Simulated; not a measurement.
**(SiC)5/(AlN)3 wurtzite (11-20) superlattice on AlN (SiC held in this type, which need not be the stable form)**

A (11-20) superlattice of 5 layers of SiC and 3 of AlN (both in the wurtzite type), in-plane lattice that of AlN; the cell holds Si10C10Al6N6 (SiC held in this type, which need not be the stable form).

Calculation: PBE (plane waves to 420 eV, PAW). No spin–orbit coupling; PBE gaps are too small against experiment. Its k-point mesh 5×5×2, Fermi–Dirac width 0.01 eV.

The period is 12.41 Å and the in-plane lattice vector is 5.422 Å. The strain of bulk SiC held on this lattice, in plane and along the normal is +1.24 and -1.11 %, then -0.13 % and the PBE gap of the superlattice over the mesh and listed points off it is 2.84 eV.

```xyz
32
Lattice="5.4218 0.0000 0.0000 0.0000 5.0182 0.0000 0.0000 0.0000 12.4090" Properties=species:S:1:pos:R:3 pbc="T T T"
Si    -0.0072    -0.0192     0.0110
C     -0.0453     1.8449     0.0307
Si     3.6217     2.4898     0.0110
C      3.6598     4.3540     0.0307
Si     2.7307    -0.0438     1.5416
C      2.6842     1.8531     1.5289
Si     0.8838     2.4653     1.5416
C      0.9303     4.3622     1.5289
Si     0.0098    -0.0376     3.0860
C     -0.0158     1.8580     3.0860
Si     3.6047     2.4714     3.0860
C      3.6303     4.3671     3.0860
Si     2.7307    -0.0438     4.6305
C      2.6842     1.8531     4.6431
Si     0.8838     2.4653     4.6305
C      0.9303     4.3622     4.6431
Si    -0.0072    -0.0192     6.1610
C     -0.0453     1.8449     6.1413
Si     3.6217     2.4898     6.1610
C      3.6598     4.3540     6.1413
Al     2.7032     0.0284     7.7078
N      2.7558     1.9627     7.6991
Al     0.9113     2.5375     7.7078
N      0.8587     4.4718     7.6991
Al    -0.0394     0.0573     9.2905
N      0.0375     1.9647     9.2905
Al     3.6539     2.5664     9.2905
N      3.5770     4.4738     9.2905
Al     2.7032     0.0284    10.8732
N      2.7558     1.9627    10.8819
Al     0.9113     2.5375    10.8732
N      0.8587     4.4718    10.8819
```
